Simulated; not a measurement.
# ZnTe, response to strain

The reference is ZnTe in the zinc blende structure (space group F-43m, No. 216; a = 6.113 Å). Axes: x, y, z lie along the cube axes.

Strains are applied to the cell and any free atomic positions relax; under biaxial strain the out-of-plane vector relaxes too.

All numbers come from r2SCAN, PAW, 500 eV (spin-orbit coupling left out).

Notes on the quantities. energy relative to the base: free energy F; pressure: mean of the normal stresses, compression positive.

| change | energy relative to the base | electron mass | pressure | shortest interatomic distance | band gap |
|---|---|---|---|---|---|
| base | 0 meV/atom | 0.11 mₑ (at Γ) | 0.01 GPa | 264.7 pm | 1.79 eV |
| biaxial strain +1.09 %, plane normal [001], relaxed out of plane | +1.4 meV/atom | 0.11 mₑ (at Γ) | -0.48 GPa | 265.6 pm | 1.68 eV |
| isotropic strain −1.38 % | +8.0 meV/atom | 0.12 mₑ (at Γ) | 2.29 GPa | 261.1 pm | 2.00 eV |
| isotropic strain +1.34 % | +6.8 meV/atom | 0.10 mₑ (at Γ) | -1.81 GPa | 268.3 pm | 1.59 eV |
| uniaxial strain ε_xx = −1.61 % | … | 0.11 mₑ (at Γ) | … | … | … |

### Question
Fill in the withheld entries from the trend.

### Answer

- uniaxial strain ε_xx = −1.61 %, energy relative to the base: +1.7 meV/atom
- uniaxial strain ε_xx = −1.61 %, pressure: 0.84 GPa
- uniaxial strain ε_xx = −1.61 %, shortest interatomic distance: 263.3 pm
- uniaxial strain ε_xx = −1.61 %, band gap: 1.83 eV

Spin-orbit coupling, missing from the scalar runs, can matter with Te. Masses are band curvatures over ±0.01 Å⁻¹ around the edge. Whether these cells are dynamically stable was not tested.
